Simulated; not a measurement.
**HfO2, response to strain**

Base system: HfO$_{2}$ in the fluorite structure (space group Fm-3m, No. 225; a = 5.098 Å). Axes: x, y, z lie along the cube axes.

Strains are applied to the cell and any free atomic positions relax; under biaxial strain the out-of-plane vector relaxes too; under stress the whole cell relaxes.

Computed with PBE/PAW, scalar-relativistic without spin-orbit coupling.

```tsv
case	electron mass	shortest interatomic distance	band gap	gap character
base	1.2 mₑ along k, 0.74 mₑ across (at X)	2.207 Å	3.75 eV	direct at X
biaxial strain +0.34 %, plane normal [001], relaxed out of plane	1.2 mₑ along k, 0.75 mₑ across (at M)	2.211 Å	3.70 eV	direct at M
isotropic strain +4.12 %	1.4 mₑ along k, 0.80 mₑ across (at X)	2.298 Å	[?]	direct at X
uniaxial strain ε_zz = +3.12 %	0.42 mₑ along z, 1.2 mₑ across (at Γ)	2.231 Å	3.46 eV	indirect, X → Γ
tensor shear ε_yz = −1.15 %	–	[?]	3.75 eV	direct at X
uniaxial stress, 2 GPa tension along x	1.2 mₑ along k, 0.74 mₑ across (at X)	2.209 Å	3.72 eV	direct at X
```

**Question.** What belongs in the blanks?

**Answer.** 
- isotropic strain +4.12 %, band gap: 3.44 eV
- tensor shear ε_yz = −1.15 %, shortest interatomic distance: 2.195 Å

Spin-orbit coupling, missing from the scalar runs, can matter with Hf. Effective masses come from finite differences of ±0.01 Å⁻¹. Along k means along the line from Γ to the band edge. Beyond what the load breaks, stability against distortions was not tested. This is not the structure that HfO2 has at room temperature and ambient pressure. k-point labels follow each cell's own Brillouin zone.
